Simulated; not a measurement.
## What uniaxial strain ε_xx = +1.98 % does to NbN

Take NbN in the rock salt structure (space group Fm-3m, No. 225; a = 4.4221 Å; relaxed with 0.1 eV smearing) as the base. Axes: x, y, z lie along the cube axes.

It is then changed as follows: uniaxial strain ε_xx = +1.98 %, all other strain components held at zero, atoms relaxed at fixed cell.

Level of theory: PBE, PAW, 420 eV (no spin-orbit coupling). Γ-centred 22×22×22 mesh, Fermi–Dirac width 0.1 eV.

```csv
quantity,base,changed,shift
volume per atom,10.81 Å³,11.02 Å³,+0.21 Å³
space group,Fm-3m (No. 225),I4/mmm (No. 139),–
shortest interatomic distance,2.211 Å,2.211 Å,0.000 Å
energy relative to the base (free energy F),0 meV/atom,+7.8 meV/atom,+7.8 meV/atom
"pressure (mean of the normal stresses, compression positive)",0.0 GPa,-5.5 GPa,-5.5 GPa
band gap,zero,zero,–
"stress (xx, yy, zz, yz, xz, xy; compression positive)",–,"(-11.2, -2.6, -2.6, 0.0, 0.0, 0.0) GPa",–
```

Whether these cells are dynamically stable was not tested. The final runs are not spin-polarised.
